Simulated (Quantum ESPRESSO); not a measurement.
A self-consistent single point of PbSe (Fm-3m, 2 atoms in the cell) with Quantum ESPRESSO

Computed with PBE, PSlibrary ultrasoft (PBE) pseudopotentials (plane waves; Quantum ESPRESSO).

The input file:

```fortran
&control
 calculation = 'scf'
 prefix = 'pbse'
 outdir = './out'
 pseudo_dir = './'
 tprnfor = .true.
 tstress = .true.
/
&system
 ibrav = 0
 nat = 2
 ntyp = 2
 ecutwfc = 55
 ecutrho = 330
 occupations = 'smearing'
 smearing = 'gauss'
 degauss = 0.000734986
/
&electrons
 conv_thr = 1.0d-9
 mixing_beta = 0.7
/
ATOMIC_SPECIES
Pb   207.2000  Pb.pbe-dn-rrkjus_psl.1.0.0.UPF
Se    78.9710  Se.pbe-n-rrkjus_psl.1.0.0.UPF
ATOMIC_POSITIONS crystal
Pb    0.000000000    0.000000000    0.000000000
Se    0.500000000    0.500000000    0.500000000
K_POINTS automatic
6 6 6  0 0 0
CELL_PARAMETERS bohr
   0.000000000     5.787660422     5.787660422
   5.787660422     0.000000000     5.787660422
   5.787660422     5.787660422     0.000000000
```

Output (repeated stretches shortened):

```
     file Pb.pbe-dn-rrkjus_psl.1.0.0.UPF: wavefunction(s)  6S 5D renormalized
     Message from routine setup:
     using ibrav=0 with symmetry is DISCOURAGED, use correct ibrav instead
     G-vector sticks info
     --------------------
     sticks:   dense  smooth     PW     G-vecs:    dense   smooth      PW
     Sum        1519    1027    301                39237    21331    3479

     bravais-lattice index     =            0
     lattice parameter (alat)  =       8.1850  a.u.
     unit-cell volume          =     387.7387 (a.u.)^3
     number of atoms/cell      =            2
     number of atomic types    =            2
     number of electrons       =        20.00
     number of Kohn-Sham states=           14
     kinetic-energy cutoff     =      55.0000  Ry
     charge density cutoff     =     330.0000  Ry
     scf convergence threshold =      1.0E-09
     mixing beta               =       0.7000
     number of iterations used =            8  plain     mixing
     Exchange-correlation= PBE
                           (   1   4   3   4   0   0   0)

     crystal axes: (cart. coord. in units of alat)
               a(1) = (   0.000000   0.707107   0.707107 )
               a(2) = (   0.707107   0.000000   0.707107 )
               a(3) = (   0.707107   0.707107   0.000000 )

     reciprocal axes: (cart. coord. in units 2 pi/alat)
               b(1) = ( -0.707107  0.707107  0.707107 )
               b(2) = (  0.707107 -0.707107  0.707107 )
               b(3) = (  0.707107  0.707107 -0.707107 )

     ./Pb.pbe-dn-rrkjus_psl.1.0.0.UPF
     Pseudo is Ultrasoft + core correction, Zval = 14.0
     Using radial grid of 1281 points,  6 beta functions with:
     Q(r) pseudized with 0 coefficients

     ./Se.pbe-n-rrkjus_psl.1.0.0.UPF
     Pseudo is Ultrasoft + core correction, Zval =  6.0
     Using radial grid of 1211 points,  4 beta functions with:
     Q(r) pseudized with 0 coefficients

     atomic species   valence    mass     pseudopotential
     Pb               14.00   207.20000     Pb( 1.00)
     Se                6.00    78.97100     Se( 1.00)

     48 Sym. Ops., with inversion, found

   Cartesian axes

     site n.     atom                  positions (alat units)
         1        Pb     tau(   1) = (   0.0000000   0.0000000   0.0000000  )
         2        Se     tau(   2) = (   0.7071068   0.7071068   0.7071068  )

     number of k points=    16  Gaussian smearing, width (Ry)=  0.0007
                       cart. coord. in units 2pi/alat
        k(    1) = (   0.0000000   0.0000000   0.0000000), wk =   0.0092593
        k(    2) = (   0.1178511   0.1178511  -0.1178511), wk =   0.0740741
        k(    3) = (   0.2357023   0.2357023  -0.2357023), wk =   0.0740741
   [... 13 lines left out ...]

     Dense  grid:    39237 G-vectors     FFT dimensions: (  48,  48,  48)

     Smooth grid:    21331 G-vectors     FFT dimensions: (  40,  40,  40)

     Initial potential from superposition of free atoms

     starting charge      19.9976, renormalised to      20.0000

     Self-consistent Calculation

     iteration #  1     ecut=    55.00 Ry     beta= 0.70
     Davidson diagonalization with overlap
     ethr =  1.00E-02,  avg # of iterations =  3.9

     Threshold (ethr) on eigenvalues was too large:
     Diagonalizing with lowered threshold

     Davidson diagonalization with overlap
     ethr =  3.95E-04,  avg # of iterations =  1.8

     total energy              =    -156.30285163 Ry
     estimated scf accuracy    <       0.07644812 Ry

     iteration #  2     ecut=    55.00 Ry     beta= 0.70
     Davidson diagonalization with overlap
     ethr =  3.82E-04,  avg # of iterations =  2.4

     total energy              =    -156.32261467 Ry
     estimated scf accuracy    <       0.04976710 Ry

     iteration #  3     ecut=    55.00 Ry     beta= 0.70
     Davidson diagonalization with overlap
     ethr =  2.49E-04,  avg # of iterations =  2.0

     total energy              =    -156.33350652 Ry
     estimated scf accuracy    <       0.00040402 Ry

   [... 3 blocks of this kind left out ...]

     iteration #  7     ecut=    55.00 Ry     beta= 0.70
     Davidson diagonalization with overlap
     ethr =  1.27E-10,  avg # of iterations =  2.1

     total energy              =    -156.33360820 Ry
     estimated scf accuracy    <          4.7E-09 Ry

     iteration #  8     ecut=    55.00 Ry     beta= 0.70
     Davidson diagonalization with overlap
     ethr =  2.37E-11,  avg # of iterations =  2.0

     End of self-consistent calculation

          k = 0.0000 0.0000 0.0000 (  2685 PWs)   bands (ev):

    -8.7039  -8.7039  -8.7039  -8.6997  -8.6997  -5.4466   1.8200   6.2706
     6.2706   6.2706  12.8597  12.8597  12.8597  14.6581

          k = 0.1179 0.1179-0.1179 (  2683 PWs)   bands (ev):

    -8.7067  -8.7067  -8.7027  -8.6947  -8.6947  -5.2402   1.1686   6.3412
     6.3412   6.7136  11.2758  11.7992  11.7992  14.4893

   [... 14 blocks of this kind left out ...]

     the Fermi energy is     8.3613 ev

!    total energy              =    -156.33360820 Ry
     estimated scf accuracy    <          1.1E-10 Ry
     smearing contrib. (-TS)   =      -0.00000000 Ry
     internal energy E=F+TS    =    -156.33360820 Ry

     The total energy is F=E-TS. E is the sum of the following terms:
     one-electron contribution =     -42.93291007 Ry
     hartree contribution      =      33.34713453 Ry
     xc contribution           =     -39.03910107 Ry
     ewald contribution        =    -107.70873159 Ry

     convergence has been achieved in   8 iterations

     Forces acting on atoms (cartesian axes, Ry/au):

     atom    1 type  1   force =     0.00000000    0.00000000    0.00000000
     atom    2 type  2   force =     0.00000000    0.00000000    0.00000000

     Total force =     0.000000     Total SCF correction =     0.000000

          total   stress  (Ry/bohr**3)                   (kbar)     P=       16.78
   0.00011406  -0.00000000   0.00000000           16.78       -0.00        0.00
  -0.00000000   0.00011406   0.00000000           -0.00       16.78        0.00
   0.00000000   0.00000000   0.00011406            0.00        0.00       16.78

   JOB DONE.
```

The run converged in 8 iterations.

The starting cell comes from a database of computed structures (which also holds hypothetical and non-ambient phases and stackings), without a prior relaxation at this level. Its lattice was rescaled by a random factor within 2.5 % of one.
